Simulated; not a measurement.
# (InP)1/(MgS)3 wurtzite (10-10) superlattice on InP (InP and MgS held in this type, which need not be the stable form)

A (10-10) superlattice of 1 layers of InP and 3 of MgS (both in the wurtzite type), in-plane lattice that of InP; the cell holds In2P2Mg6S6 (InP and MgS held in this type, which need not be the stable form).

The numbers are results of PBE (plane waves to 420 eV, PAW), not measurements. Spin–orbit coupling is left out; PBE gaps are too small against experiment. Its k-point mesh 6×4×2, Fermi–Dirac width 0.01 eV.

```
Item                                                                                             Result
----------------------------------------------------------------------  -------------------------------
period                                                                                          13.77 Å
in-plane lattice vector                                                                         4.208 Å
strain of bulk MgS held on this lattice, in plane and along the normal  +3.78 and +6.30 %, then -4.46 %
PBE gap of the superlattice over the mesh and listed points off it                              1.51 eV
```

```xyz
16
Lattice="4.2077 0.0000 0.0000 0.0000 6.9016 0.0000 0.0000 0.0000 13.7737" Properties=species:S:1:pos:R:3 pbc="T T T"
In     0.0000    -0.0389     0.0752
P      0.0000     2.5342    -0.0122
In     2.1039     3.4119     1.1413
P      2.1039     5.9850     1.2287
Mg     2.1039     0.0204     3.5966
S      2.1039     2.5829     3.6299
Mg     0.0000     3.5070     4.6669
S      0.0000     6.0406     4.6589
Mg     0.0000     0.0396     6.9640
S      0.0000     2.5956     6.9757
Mg     2.1039     3.4904     8.0262
S      2.1039     6.0463     8.0145
Mg     2.1039     0.0562    10.3234
S      2.1039     2.5898    10.3313
Mg     0.0000     3.4712    11.3936
S      0.0000     6.0337    11.3604
```
